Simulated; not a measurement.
## MgO: x(Sr) = 0.5, 8 atoms, C2/m

The parent structure is MgO in the rock salt structure (space group Fm-3m, No. 225; a = 4.254 Å).

The other end (x = 1) is SrO in the rock salt structure (space group Fm-3m, No. 225): 17.53 Å³/atom, gap 3.33 eV.

It is then changed as follows: a fraction x = 0.5 of the Mg sites is given to Sr, ordered in a cell of 8 atoms (starting symmetry C2/m) and fully relaxed.

The values are results of PBE (plane waves to 420 eV, PAW, no spin-orbit coupling), earlier PAW set, not measurements. k-mesh 10×10×6 (Γ-centred); smearing 0.05 eV (Fermi–Dirac), for the changed cell.

The volume per atom rises by 4.196 Å³ (9.63 Å³ → 13.82 Å³) and the density rises by 0.846 g/cm³ to 4.32 g/cm³. The shortest interatomic distance rises by 0.0285 Å, from 2.127 Å to 2.156 Å and the band gap falls by 1.34 eV (4.46 eV → 3.12 eV). The gap character (in this cell's own zone, which can be folded) is still direct at Γ and the valence-band top at Γ (three highest levels, from the VBM) changes from 0.00, 0.00, 0.00 eV to 0.00, -0.09, -0.09 eV. The mixing energy comes out as +0.217 eV/atom and the deviation of the volume from the linear (Vegard-type) interpolation amounts to +1.8 %. The bowing parameter b of this ordering, from Eg = [1−x] Eg[0] + x Eg[1] − b x [1−x], is 3.1 eV and the mean first-shell distances is Mg–O 2.317 Å (end compound 2.127 Å), Sr–O 2.497 Å (end compound 2.598 Å).

These are small ordered cells, not random alloys; other orderings at the same x differ. No phonon test of stability was made. Labels are those of the standard path for the cell's own space group.

The program is a first-principles code.
